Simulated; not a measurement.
ScF3 (Pm-3m), PBEsol, rigid bands run with an electronic-structure code: N_c = 4.92e20 cm⁻³ at 300 K and an electron conductivity mass of 1.67 mₑ.

**Question.** For 1e17 electrons per cm³ at 300 K, place the Fermi level, estimate the Seebeck coefficient of a parabolic band with constant τ, and give mobility and conductivity for τ = 10 fs.

**Answer.** The level lies k_BT ln(N_c/n) = 0.220 eV below the conduction-band minimum. S ≈ −(k_B/e)[ln(N_c/n) + 5/2] = -948 μV/K, against -941 μV/K from the full bands (mean over directions). μ = eτ/m = 10.5 cm²/(V·s) and σ = neμ = 0.169 S/cm. τ is assumed, not computed.

Band transport and this doping are assumed; polarons and phonon drag are left out. Spin-orbit coupling is left out.

Formula and space group known from diffraction (Crystallography Open Database), not checked to be the room-temperature form: ScF3 (Pm-3m).
